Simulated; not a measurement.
Defect migration in theta Al2O3: O vacancy, neutral cell. These are PBE, PAW (plane waves to 420 eV) values and carry that method's errors.

Cell of 120 host sites held at the relaxed PBE lattice; the Γ point alone; Fermi-Dirac width 0.01 eV, spin-restricted; finite-size errors left in. Energies are static. The host's phase is taken as given; its stability against other phases was not computed. The charge state is imposed; whether it is stable for some Fermi level was not computed. Forms of the defect that were not tried may lie lower. The start lies 0.29 eV above the lowest site run (PBE).

Barriers: single points on a 2×2×2 k-point mesh shifted by half a step at the bands' geometries (they differ from the bands' own by up to 0.34 eV, and are uncertain by about as much).

The step: a nearby O atom hops onto the vacant site. Atoms about the jump, Cartesian Å from the middle of the jump, before and after:

```json
[
 {"atom": "O1", "x0": "-1.06", "y0": "0.72", "z0": "0.40", "x1": "1.06", "y1": "-0.72", "z1": "-0.40"},
 {"atom": "Al2", "x0": "0.79", "y0": "0.74", "z0": "0.73", "x1": "0.87", "y1": "0.72", "z1": "0.76"},
 {"atom": "Al3", "x0": "-2.01", "y0": "-0.75", "z0": "0.11", "x1": "-1.95", "y1": "-0.62", "z1": "0.13"},
 {"atom": "Al4", "x0": "0.76", "y0": "-0.75", "z0": "-1.95", "x1": "0.70", "y1": "-0.74", "z1": "-2.14"},
 {"atom": "O5", "x0": "-0.23", "y0": "0.70", "z0": "-2.40", "x1": "-0.24", "y1": "0.72", "z1": "-2.43"},
 {"atom": "O6", "x0": "-1.06", "y0": "-2.21", "z0": "0.40", "x1": "-1.07", "y1": "-2.18", "z1": "0.42"},
 {"atom": "O7", "x0": "0.64", "y0": "-0.75", "z0": "2.07", "x1": "0.64", "y1": "-0.73", "z1": "2.11"},
 {"atom": "O8", "x0": "1.11", "y0": "2.20", "z0": "-0.41", "x1": "1.06", "y1": "2.17", "z1": "-0.40"},
 {"atom": "Al9", "x0": "0.79", "y0": "-2.23", "z0": "0.73", "x1": "0.78", "y1": "-2.22", "z1": "0.74"},
 {"atom": "O10", "x0": "-2.43", "y0": "-0.75", "z0": "-1.60", "x1": "-2.39", "y1": "-0.74", "z1": "-1.61"},
 {"atom": "Al11", "x0": "-2.01", "y0": "2.20", "z0": "0.11", "x1": "-1.95", "y1": "2.07", "z1": "0.13"},
 {"atom": "O12", "x0": "-0.23", "y0": "-2.19", "z0": "-2.40", "x1": "-0.23", "y1": "-2.22", "z1": "-2.43"},
 {"atom": "Al13", "x0": "0.70", "y0": "2.18", "z0": "-2.14", "x1": "0.70", "y1": "2.19", "z1": "-2.14"},
 {"atom": "Al14", "x0": "-2.08", "y0": "0.72", "z0": "-2.75", "x1": "-2.10", "y1": "0.72", "z1": "-2.75"},
 {"atom": "O15", "x0": "0.64", "y0": "2.19", "z0": "2.11", "x1": "0.64", "y1": "2.18", "z1": "2.11"},
 {"atom": "O16", "x0": "-2.41", "y0": "2.19", "z0": "-1.61", "x1": "-2.39", "y1": "2.19", "z1": "-1.61"},
 {"atom": "O17", "x0": "2.64", "y0": "0.71", "z0": "1.34", "x1": "2.67", "y1": "0.72", "z1": "1.37"},
 {"atom": "O18", "x0": "-1.60", "y0": "0.72", "z0": "3.07", "x1": "-1.60", "y1": "0.72", "z1": "3.02"},
 {"atom": "O19", "x0": "-3.32", "y0": "-0.75", "z0": "1.37", "x1": "-3.31", "y1": "-0.75", "z1": "1.38"}
]
```

Problem. Predict the transition state.

Solution. 
```csv
atom,x,y,z
O1,-0.28,0.03,-0.16
Al2,0.93,0.83,0.83
Al3,-1.92,-0.74,0.07
Al4,0.63,-0.65,-1.99
O5,-0.24,0.80,-2.57
O6,-1.10,-2.30,0.45
O7,0.68,-0.76,2.13
O8,1.15,2.24,-0.41
Al9,0.73,-2.29,0.84
O10,-2.44,-0.74,-1.64
Al11,-2.05,2.10,0.09
O12,-0.26,-2.16,-2.37
Al13,0.69,2.24,-2.14
Al14,-2.11,0.73,-2.78
O15,0.65,2.19,2.12
O16,-2.42,2.20,-1.64
O17,2.69,0.71,1.35
O18,-1.57,0.72,2.96
O19,-3.28,-0.75,1.35
```
It lies 3.22 eV above the start and 3.51 eV above the end. The saddle point's order was not checked.
